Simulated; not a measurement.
Lattice thermal conductivity (direction average) of zinc blende ZnTe from the linearised phonon Boltzmann equation (three-phonon plus isotope scattering), r2SCAN density-functional theory (plane waves, PAW); third-order constants from a 54-atom supercell out to 5.6 Å, harmonic mesh 6×6×6, k mesh 6×6×6, scattering mesh 15×15×15. Dynamical quadrupoles are not included in the interpolation of the phonons between the solved wave vectors. Spin-orbit coupling is not included. Unless called populations, κ holds the coherence term between modes besides the Boltzmann populations.

```
T (K)  κ (W/m/K)
-----  ---------
200            ?
250         26.4
300         22.0
400         16.6
500         13.4
600         11.2
800         8.46
1000        6.81
```

### Question
Fit a power law y = A x^b to κ (y) against T (x) over the rows shown, predict the withheld row, and say how far to trust it.

### Answer
With u = ln x and v = ln y, the means are 6.203 and 2.606, Σ(u−ū)(v−v̄) = -1.488 and Σ(u−ū)² = 1.525, so the slope is -0.976 and the intercept 8.660. The largest residual of the fit, taken in κ itself and not in its logarithm, is 0.071 W/(m K). At x = 200 it predicts 32.7; the computed value is 33.0, so the extrapolation misses by -0.3 (-0.8 %). The form of the fit is imposed, not derived, and one withheld row is a single test of it.

Computed at 300 K against measurement: lattice thermal conductivity 22.0 computed, 18 measured W/(m K) (+22 %; Cormac Toher, Corey Oses, Jose J. Plata et al., Physical Review Materials (2017), arXiv:1611.05714).  

The result is for a perfect infinite crystal and omits four-phonon processes.

No phase change or melting is allowed for: the numbers belong to this structure as given.

The PAW data sets were generated under PBE and serve the other functionals too.

The program is a code for electronic structure.
